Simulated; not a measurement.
```
CELL_PARAMETERS angstrom
      3.21714     0.00000     0.00000
     -1.60857     2.78612     0.00000
      0.00000     0.00000    27.49000
ATOMIC_POSITIONS crystal
  S  0.66667 0.33333 0.33022
  Mo 0.33333 0.66667 0.38595
  Se 0.66667 0.33333 0.44809
  S  0.33333 0.66667 0.55470
  Ta 0.66667 0.33333 0.61267
  S  0.33333 0.66667 0.67091
```

Level of theory: PBE+D3(BJ) (plane waves to 420 eV, PAW). Spin–orbit coupling is left out; the runs are not spin-polarised. Its k-point mesh 15×15×1, Fermi–Dirac width 0.05 eV. A dipole correction is on.

Name the layers and their stacking, and give its binding and band alignment.

TaS2 (1×1) on MoSSe (1×1), started at antiparallel, no shift (MoSSe trigonal-prismatic (1H); TaS2 trigonal-prismatic (1H); facing atoms over hollows or bridges; layers strained to one cell).
* **step of the vacuum level across the stack (top less bottom)**: -0.06 eV
* **in-plane strain of TaS2 against the same sheet relaxed alone**: -2.9 %
* **interaction energy of the frozen layers**: -37.6 meV/Å²
* **interaction energy without the D3 term at this geometry**: +4.5 meV/Å²
* **work functions of the lower and upper faces**: 5.95 and 5.89 eV
* **electron and hole barriers of MoSSe, by shifting the isolated sheet's edges rigidly with the potential inside it**: 1.63 and 0.04 eV
* **work function of the isolated TaS2 layer, frozen as in the stack, at the face that meets MoSSe**: 5.81 eV
* **electron barrier by the Schottky–Mott rule, from the layers frozen as in the stack**: 2.24 eV
